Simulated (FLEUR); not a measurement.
The end of a FLEUR log for Zn (P-3m1, 2 atoms in the cell) (DFT, PBE, all-electron FLAPW (FLEUR), scalar-relativistic valence):

```
 Iteration:     1   Distance:       9.67692049 me/bohr^3
 Iteration:     2   Distance:       7.92161924 me/bohr^3
 Iteration:     3   Distance:       3.64799165 me/bohr^3
 Instability in determination of fermi-level,
 doubled temperature broading to continue
 Instability in determination of fermi-level,
 doubled temperature broading to continue
 Instability in determination of fermi-level,
 doubled temperature broading to continue
 Instability in determination of fermi-level,
 doubled temperature broading to continue
 Instability in determination of fermi-level,
 doubled temperature broading to continue
   [... lines left out ...]
 Instability in determination of fermi-level,
 doubled temperature broading to continue
 Instability in determination of fermi-level,
 doubled temperature broading to continue
 Instability in determination of fermi-level,
 doubled temperature broading to continue
 Instability in determination of fermi-level,
 doubled temperature broading to continue
 Instability in determination of fermi-level,
 doubled temperature broading to continue
 Instability in determination of fermi-level,
 doubled temperature broading to continue
 Instability in determination of fermi-level,
 doubled temperature broading to continue
**************FLEUR-Error*****************
Error message: Determination of fermi-level did not converge
Error occurred in subroutine: ef_newton
Hint: change temp. broad., set gauss = T, or use finer k mesh
Error from PE:0/1
 Last known location:
```

Main settings of its input:

| key | value |
|---|---|
| Kmax | 4.3 1/bohr |
| GmaxXC | 15 1/bohr |
| xcFunctional | pbe |
| jspins | 1 |
| l_soc | F |
| mode | hist |
| fermiSmearingEnergy | 0.00036749 Htr |
| mesh (inpgen div1-3) | 12 12 5 |
| inpgen gamma flag | true |
| Gmax | 15 1/bohr |
| numbands | 0 |
| maxIterBroyd | 25 |

Q: What can be behind this stop?

A: The search for the Fermi level failed after the third iteration; the run did not use up its SCF iterations. A likely cause is the very narrow smearing (0.00036749 Htr) on this k mesh: the electron count then changes almost in steps as the Fermi level moves, which a Newton search handles badly. A wider smearing is the first thing to try; the log also suggests Gaussian smearing or a finer k mesh. Allowing more SCF iterations would not address this.

The starting cell has typed, rounded lattice constants, without a prior relaxation at this level. Its lattice was rescaled by up to half a per cent. One atom was moved a little off its site on purpose. Values depend on the basis (sphere radii, cutoffs, local orbitals), which need not be converged.
